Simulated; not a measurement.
Abridged output:

```
Relaxation: its limit of steps is 50 (relax.max_steps)
Pseudopotential: V, paw, valence charge 13
Crystal: 1 atoms, lattice volume = 13.484 Å³
Basis set: ecut = 420 eV, 249 PW (Γ), exchange–correlation on 36×36×36 points (8 copies of the dense FFT grid, shifted against one another)
Bands: 11, of which v1, the nominal top of the filled ones, is band 7 counted from 1 (6 counted from 0)
Symmetry: 16 space group operations
k-points: 2176 of 29791
Functional: x = pbe(κ = 0.804, μ = 0.2195149727645171), c = pbe(β = 0.06672455060314922)
SCF iter   1: F=—  HF=-2912.686885 eV  |F-HF|=—  |Δ(HF+E_count)|=         —  Δρ=8.13e-2  dr2=8.39e-1  ethr=3.10e-3  ⟨swp⟩=4.0  Hψ=118903  notcnv=0
SCF iter   2: F=—  HF=-2912.485824 eV  |F-HF|=—  |Δ(HF+E_count)|=   2.01e-1  Δρ=4.74e-2  dr2=1.88e-1  ethr=3.10e-3  ⟨swp⟩=2.2  Hψ=63970  notcnv=0  defer=38
SCF 1 converged in 7 iterations: F = -2912.441956 eV  dr2 = 3.24e-12
relax step   1: F+E_penalty+E_count = -2912.44195596 eV  Δ(F+E_penalty+E_count) = +0.000e0 eV  max|allowed force component| = 0.000e0 eV/Å  Δτ_max = 0.0000 Å  P = +0.001 GPa  Ω = 13.484 Å³  (7 SCF iters, dr2 threshold 1.00e-7 eV, accepted)
[... steps on the carried basis left out ...]
relax step   7: F+E_penalty+E_count = -2912.43968998 eV  Δ(F+E_penalty+E_count) = -1.373e-6 eV  max|allowed force component| = 0.000e0 eV/Å  Δτ_max = 0.0000 Å  P = +1.000 GPa  Ω = 13.414 Å³  stress off target by 7.79e-4 GPa  SCF on the basis re-selected at this cell (its energy is not comparable with the rows above)  (4 SCF iters)
SCF converged after 4 iterations
Free energy (F): -2912.439690 eV
Internal energy: -2912.383062 eV  (E = F + TS)
E sigma→0 (E₀):  -2912.411376 eV
Entropy (-TS):   -0.056628 eV (-56.628 meV/atom)
Fermi energy:    16.663647 eV
--- Forces (eV/Å), atoms counted from 1 ---
  atom   1  V      0.00000000     0.00000000     0.00000000
--- Stress (GPa, compression-positive) ---
        2.999221      -0.000000       0.000000
       -0.000000       0.000390       0.000000
        0.000000       0.000000       0.000390
  P = ⅓ Tr σ = 1.0000 GPa (10.000 kbar)
--- Relaxed structure (5 steps of the walk, 5 accepted, 2 SCFs on fresh bases) ---
  cell:  # Å, volume = 13.4142 Å³
    - [-1.472804397943197, 1.50896795716905, 1.50896795716905]
    - [1.472804397943197, -1.50896795716905, 1.50896795716905]
    - [1.472804397943197, 1.50896795716905, -1.50896795716905]
  atoms:
    - { symbol: V, position: [0.0, 0.0, 0.0] }
```

What was computed, and what are the main results?

V, 1 atom in the cell, with PBE (PAW; 420 eV plane waves; no spin-orbit coupling), earlier PAW set, from a series relaxed to a target (uniaxial stress, 3 GPa compression along x). The last SCF converged to F = -2912.439690 eV, or -2912.4397 eV per atom. The total energy compares only with runs of the same code, potentials and settings.

Load acts through the strain it causes; cell and atoms are relaxed under it. Beyond what the load breaks, stability against distortions was not tested. The final runs are not spin-polarised. The cell was made from V in the bcc (W type) structure (space group Im-3m, No. 229) by this change: uniaxial stress, 3 GPa compression along x.

Keys are those of the program.
